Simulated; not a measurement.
Checking a run of the unnamed code on V (Im-3m, 1 atom in the cell). The aim is a self-consistent single point with DFT, PBE, plane waves, PAW files.

Cell that was meant: a = 2.5570 Å, b = 2.5570 Å, c = 2.5570 Å, α = 109.47°, β = 109.47°, γ = 109.47°.

Part of the input:

Unnamed-code input:
```yaml
  pseudopotentials: { paw: { folder: ./paw }, kind: paw }
scf:
  occupations: { method: methfessel_paxton, width: 0.01 Ry }
  convergence: { dr2_threshold: 1.0e+00 eV }
output:
  forces: true
  eigenvalues: true
```

Output (repeated stretches shortened):

```
WARN basis.ecutwfc = 420 eV, the default
   [... lines left out ...]
Bands: 11, of which v1, the nominal top of the filled ones, is band 7 counted from 1 (6 counted from 0)
Symmetry: 48 space group operations
Space group: Im-3m (ITA 229), of the structure as read, at distance tolerance 2.3e-5 Å
k-points: 145 of 4096
Initial density: superposition of atomic densities (chi_scale 0.1, normalization cell)
Initial wavefunctions: pseudopotential atomic-orbital guess
Eigensolver: davidson
Functional: x = pbe(κ = 0.804, μ = 0.2195149727645171), c = pbe(β = 0.06672455060314922)
SCF iter   1: F=—  HF=-2912.631107 eV  |F-HF|=—  |Δ(HF+E_count)|=         —  Δρ=8.17e-2  dr2=7.91e-1  ethr=3.10e-3  ⟨swp⟩=4.0  Hψ=8044  notcnv=0
all-band conjugate gradients solve this SCF's bands
preconditioner: auto → none
SCF iter   2: F=-2912.308523 eV  HF=-2912.425778 eV  |F-HF|=1.17e-1  |Δ(HF+E_count)|=   2.05e-1  S|Δr|=    0.00e0  Δρ=4.51e-2  dr2=1.54e-1  ethr=3.10e-3  ⟨swp⟩=7.8  Hψ=10855  notcnv=0
WARN: F and its Harris–Foulkes estimate disagree by 1.17e-1 eV at the final density (on a DFT+U run the figure also counts the on-site term, by absolute value) …
solved again in the potential of the output density, not every published eigenvalue holds within its bar: 1594 eigenvalues moved, the lowest at band 0 …
SCF 1 converged in 2 iterations: F = -2912.308523 eV  dr2 = 1.54e-1
Stability not checked (fill_not_monotonic)
Free energy (F): -2912.308523 eV
Internal energy: -2912.308651 eV  (E = F + TS)
E sigma→0 (E₀):  -2912.308555 eV
Entropy (-TS):   0.000128 eV (0.128 meV/atom)
Fermi energy:    17.243392 eV
--- Forces (eV/Å), atoms counted from 1 ---
  atom   1  V      0.00000000    -0.00000000    -0.00000000
--- Stress (GPa, compression-positive) ---
        9.195546       0.000000       0.000000
        0.000000       9.195546       0.000000
        0.000000       0.000000       9.195546
  P = ⅓ Tr σ = 9.1955 GPa (91.955 kbar)
  The stress holds the Pulay correction. Without it, at fixed plane waves, as pw.x and ABINIT print it: P = 9.0388 GPa
```

Question: Can these results be used? Check the input.

Answer: The run is not sound. The fault is a convergence threshold that is too loose. A loop that stops early leaves an energy error of second order in the density error, but errors of first order in forces and stress. To fix it, tighten the threshold. The run converged in 2 iterations without an error; against the sound input the free energy goes up by 85.2 meV/atom and the pressure goes from 8.90 to 9.20 GPa. That small shift is what remains after the unnamed code's own correction of the stress for incomplete SCF convergence, which is about -49 GPa in this run, so the pressure rests on a large estimate.

The sound input it was made from differs as follows (other fixes are possible):
```diff
-  convergence: { dr2_threshold: 1.0e+00 eV }
```

With that input, the run converged in 7 iterations: free energy E − TS (on the zero of these files) -2912.3937 eV; Fermi level (on the code's own zero) 17.46 eV; pressure 8.90 GPa (DFT, PBE, plane waves, PAW files).

On the sound input: the starting cell comes from a database of computed structures (which also holds hypothetical and non-ambient phases and stackings), without a prior relaxation at this level. Its lattice was rescaled by a random factor within 2.5 % of one. Spin polarisation is off. With a pressure of about 9 GPa the cell is away from its equilibrium volume at this level. The unnamed code's pressure includes its estimate of the finite-basis (Pulay) stress.
